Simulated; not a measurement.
A structure of (Hf,Ta)O(O,N) alloy cell Hf7TaNO15 (baddeleyite start) off equilibrium:

```
CELL_PARAMETERS angstrom
      4.25717     0.00856     5.25173
     -5.13570     5.17021     0.00301
     -5.15199    -5.18634    -0.00072
ATOMIC_POSITIONS crystal
  Hf 0.70475 0.94287 0.48488
  Hf 0.71438 0.44835 0.98870
  Hf 0.28969 0.55435 0.01289
  Hf 0.29509 0.05527 0.51365
  Hf 0.79919 0.02347 0.05455
  Hf 0.79477 0.51207 0.55774
  Hf 0.20119 0.48432 0.43675
  Ta 0.20814 0.98991 0.94408
  O  0.97514 0.12284 0.39015
  O  0.97758 0.65005 0.89117
  N  0.02060 0.36663 0.10609
  O  0.03304 0.86933 0.62178
  O  0.53234 0.61468 0.36734
  O  0.51145 0.10153 0.86122
  O  0.46505 0.89821 0.12986
  O  0.47630 0.38988 0.63401
  O  0.34827 0.80329 0.47778
  O  0.34412 0.29333 0.97467
  O  0.65495 0.69789 0.03112
  O  0.65107 0.19301 0.52608
  O  0.14559 0.51695 0.69651
  O  0.15802 0.02213 0.18732
  O  0.85641 0.97350 0.80556
  O  0.84289 0.47612 0.30609
```

The numbers are results of PBE (plane waves to 420 eV, PAW), not measurements. Scalar-relativistic, without spin–orbit coupling; the runs are not spin-polarised. Its k-point mesh 4×4×4, Fermi–Dirac width 0.01 eV.

Question: What forces act on the atoms (eV/Å, in the order given), and what is the pressure?

Answer: 
| atom | Fx | Fy | Fz |
|---|---|---|---|
| Hf1 | 0.091 | -0.108 | 0.290 |
| Hf2 | 0.318 | -0.121 | 0.395 |
| Hf3 | -0.403 | -0.218 | -0.401 |
| Hf4 | -0.078 | -0.047 | -0.234 |
| Hf5 | -0.235 | 0.228 | -0.155 |
| Hf6 | -0.129 | 0.090 | -0.262 |
| Hf7 | 0.387 | 0.036 | 0.110 |
| Ta8 | 0.225 | 0.016 | 0.141 |
| O9 | -0.095 | -0.062 | 0.020 |
| O10 | -0.136 | 0.096 | 0.170 |
| N11 | 0.269 | 0.078 | -0.098 |
| O12 | 0.097 | 0.123 | 0.066 |
| O13 | 0.057 | -0.053 | -0.015 |
| O14 | 0.074 | -0.126 | -0.176 |
| O15 | -0.150 | 0.099 | 0.079 |
| O16 | -0.036 | 0.067 | -0.003 |
| O17 | -0.238 | 0.134 | 0.059 |
| O18 | -0.028 | -0.121 | -0.155 |
| O19 | 0.007 | 0.004 | 0.073 |
| O20 | 0.094 | -0.051 | -0.029 |
| O21 | 0.179 | 0.012 | -0.011 |
| O22 | 0.143 | 0.010 | 0.135 |
| O23 | -0.087 | -0.022 | 0.027 |
| O24 | -0.324 | -0.065 | -0.027 |

Pressure: 1.85 GPa.
